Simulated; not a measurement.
# PBE-D3(BJ) against r2SCAN+rVV10: MoSe2, strain tensor (xx, yy, zz, yz, xz, xy) = (+1.04, +0.63, +0.43, −1.22, +0.21, −0.57) %

Start from MoSe2 in the 2H-MoS2 type structure (space group P6_3/mmc, No. 194; a = 3.2770 Å, c = 12.7310 Å; layered, stacked along the Cartesian z axis). Axes: x lies along a and z along c of the hexagonal cell.

(Cell as relaxed with PBE-D3(BJ).)

Levels (PAW, earlier PAW set): PBE-D3(BJ) (420 eV, no spin-orbit coupling); r2SCAN+rVV10 (500 eV, no spin-orbit coupling).

Each level relaxes its own structure.

| base | PBE-D3(BJ) | r2SCAN+rVV10 |
|---|---|---|
| volume per atom | 19.73 Å³ | 20.64 Å³ |
| lattice parameter a | 3.277 Å | 3.305 Å |
| band gap | 0.74 eV | 0.98 eV |

Now apply this change: strain tensor (xx, yy, zz, yz, xz, xy) = (+1.04, +0.63, +0.43, −1.22, +0.21, −0.57) %, atoms relaxed at fixed cell.

| quantity | PBE-D3(BJ) | r2SCAN+rVV10 |
|---|---|---|
| smallest direct gap | 1.39 eV | 1.55 eV |
| band gap | 0.78 eV | 0.98 eV |
| energy relative to the base (free energy F) | +3.4 meV/atom | +3.3 meV/atom |

PBE-D3(BJ)'s smallest direct gap lies 0.16 eV below r2SCAN+rVV10's; PBE-D3(BJ)'s band gap lies 0.20 eV below r2SCAN+rVV10's. Neither level is exact; r2SCAN+rVV10 is the comparison here, not a measurement.

Stability against distortions was not tested.
